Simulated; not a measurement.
Functionals compared on OH on monolayer 1H MoS2, one in a 3x3 cell, started at the site 'over Mo at depth 1.6 Å', in the program (plane waves, PAW). The structure was relaxed with PBE, and OH ended bound through O to one S atom (S–O 1.86 Å), not to Mo; the other rows are single points on it, each with its references at the same level. Cutoff 420 eV (500 eV for r2SCAN). The points keep PBE's geometry, so the relaxation of a polaron and the settling of charge on one site are left out. All four functionals used the mesh 2x2x1 for the slab with OH.

Host crystal: monolayer 1H MoS2, with a band gap (PBE, scalar-relativistic without spin-orbit coupling).

Slab: 29 atoms; k 2x2x1, smearing 0.01 eV, dipole-corrected; 1 atoms held, the rest relaxed; no symmetry held; spin-polarised, ending with about 1.0 μB a cell; orders that need a larger cell were not tried, no spin-orbit, no U, no dispersion correction. It is one chosen start, not shown to be the lowest state of the adsorbate. These notes are the PBE run's. RPBE: The program's check for a lower electronic state was not made. r2SCAN: The program's check for a lower electronic state was not made. HSE06: The program's check for a lower electronic state was not made. Adsorption energies are against H2O(g) − ½ H2(g). A negative adsorption energy means that the adsorbate is more stable on the surface than in its reference.

| functional | adsorption energy (eV) | magnetic moment of the cell (μB) |
|---|---|---|
| PBE | 2.48 | 1.00 |
| RPBE | 2.59 | 1.00 |
| r2SCAN | 2.53 | 1.00 |
| HSE06 | 2.80 | 1.00 |

The program is a quantum-chemistry and plane-wave code.
